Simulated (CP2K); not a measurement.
**One base run on BaPbO3 (Imma, 10 atoms in the cell) and variants with one to three settings moved**

```
BaPbO3
1.0
    6.01429     0.00000     0.00000
   -2.95823     5.23646     0.00000
   -0.04163    -3.48571     4.90099
Ba O Pb
2 6 2
Direct
  0.24670   0.99670   0.25000
  0.75330   0.00330   0.75000
  0.21870   0.50000   0.21870
  0.78130   0.00000   0.28130
  0.78130   0.50000   0.78130
  0.21870   0.00000   0.71870
  0.69530   0.44530   0.25000
  0.30470   0.55470   0.75000
  0.50000   0.50000   0.00000
  0.00000   0.50000   0.50000
```

Base run A: LDA (Pade form), GPW, DZVP-MOLOPT-SR-GTH basis, GTH-PADE potentials (GTH_POTENTIALS) run with CP2K, self-consistent single point.

Its settings: CUTOFF = 500 Ry; REL_CUTOFF = 50 Ry; SMEAR/METHOD = FERMI_DIRAC; ELECTRONIC_TEMPERATURE = 1160.45 K; KPOINTS/SCHEME = MACDONALD 3 3 3 0.1666666667 0.1666666667 0.1666666667; XC_FUNCTIONAL = PADE; Ba/BASIS_SET = DZVP-MOLOPT-SR-GTH-q10; Ba/POTENTIAL = GTH-PADE-q10; O/BASIS_SET = DZVP-MOLOPT-SR-GTH-q6; O/POTENTIAL = GTH-PADE-q6; Pb/BASIS_SET = DZVP-MOLOPT-SR-GTH-q4; Pb/POTENTIAL = GTH-PADE-q4; METHOD = GPW; EPS_DEFAULT = 1e-10; NGRIDS = 5; SCF_GUESS = ATOMIC; EPS_SCF = 1e-06; MAX_SCF = 100; ADDED_MOS = 11; MIXING/METHOD = BROYDEN_MIXING.

The starting cell comes from a database of published, mostly measured structures (it also holds non-ambient and calculated ones), without a prior relaxation at this level. Values carry the incompleteness of an atom-centred basis. In the base run, with a pressure of about -3 GPa the cell is away from its equilibrium volume at this level. The run gives no clean gap (levels at the Fermi energy touch, overlap or are partly filled at this smearing), which alone does not show that the compound is a metal. Without a gap this mesh is coarse (it stands for a supercell whose shortest vector is 18 Å).

ΔF is the free energy per atom less that of run A. 

```json
[
 {"run": "A", "change": "base", "ΔF (meV/atom)": "0.00", "pressure (GPa)": "-3.15", "largest force (eV/Å)": "0.131", "k-points": "27"},
 {"run": "B", "change": "CUTOFF: 500 Ry → 350 Ry", "ΔF (meV/atom)": "-0.15", "pressure (GPa)": "-3.14", "largest force (eV/Å)": "0.148", "k-points": "27"},
 {"run": "C", "change": "FULL_GRID: default → T", "ΔF (meV/atom)": "0.00", "pressure (GPa)": "-3.15", "largest force (eV/Å)": "0.131", "k-points": "27"},
 {"run": "D", "change": "ADDED_MOS: 11 → 32", "ΔF (meV/atom)": "0.00", "pressure (GPa)": "-3.15", "largest force (eV/Å)": "0.131", "k-points": "27"},
 {"run": "E", "change": "SMEAR/METHOD: FERMI_DIRAC → METHFESSEL_PAXTON; ELECTRONIC_TEMPERATURE: 1160.45 K → default; SIGMA: default → 0.05 eV", "ΔF (meV/atom)": "0.48", "pressure (GPa)": "-3.24", "largest force (eV/Å)": "0.131", "k-points": "27"},
 {"run": "F", "change": "KPOINTS/SCHEME: MACDONALD 3 3 3 0.1666666667 0.1666666667 0.1666666667 → MONKHORST-PACK 2 2 2", "ΔF (meV/atom)": "-5.3", "pressure (GPa)": "-3.56", "largest force (eV/Å)": "0.082", "k-points": "4"},
 {"run": "G", "change": "MIXING/BETA: default → 1.5 1/bohr", "ΔF (meV/atom)": "0.00", "pressure (GPa)": "-3.15", "largest force (eV/Å)": "0.131", "k-points": "27"},
 {"run": "H", "change": "MIXING/NBUFFER: 12 → 16", "ΔF (meV/atom)": "0.00", "pressure (GPa)": "-3.15", "largest force (eV/Å)": "0.131", "k-points": "27"}
]
```

Run F against A: The free energy goes down by 5.3 meV/atom, the pressure goes from -3.15 to -3.56 GPa, the largest force goes from 0.131 to 0.082 eV/Å and a gap of 1.04 eV appears on the mesh, where there was none. This gap is an artefact of the coarser mesh: its 4 k-points miss the levels at the Fermi energy that run A's mesh finds.

Run B against A: The free energy stays essentially unchanged (within 1 meV/atom), the pressure moves little (-3.15 to -3.14 GPa) and the largest force goes from 0.131 to 0.148 eV/Å.

Run D against A: The free energy hardly moves (within 1 meV/atom), the pressure stays at -3.15 GPa and the largest force stays at 0.131 eV/Å.
